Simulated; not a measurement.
wurtzite AlAs, (0001) cell, strained to GaAs (AlAs held in this type, which need not be the stable form; held in plane at the lattice of GaAs): strain +0.19 and +0.19 % in plane, -0.07 % along the normal after relaxing.

```xyz
4
Lattice="4.0496 0.0000 0.0000 -2.0248 3.5070 0.0000 0.0000 0.0000 6.6368" Properties=species:S:1:pos:R:3 pbc="T T T"
Al     0.0000     2.3380     0.0035
As     0.0000     2.3380     2.4920
Al     2.0248     1.1690     3.3219
As     2.0248     1.1690     5.8104
```

Values marked by level come from PBE (plane waves to 420 eV, PAW); HSE06 (plane waves to 420 eV, PAW); HSE06 with spin-orbit coupling (plane waves to 420 eV, PAW). Geometries and values that name no level are of the first. Values not marked SOC have no spin–orbit coupling; PBE gaps are too small against experiment. Its k-point mesh 6×6×3, Fermi–Dirac width 0.01 eV. HSE06 ran on meshes of its own (6×6×3); its edges and gaps are taken over the mesh and over extra points off it, mostly where PBE has its edges.

All levels ran on one geometry.

```tsv
level	mesh	gap (eV)	valence edge over the mean potential (eV)	conduction edge (eV)
HSE06	6×6×3	2.39	0.70	3.09
HSE06+SOC	6×6×3	2.28	0.80	3.09
```
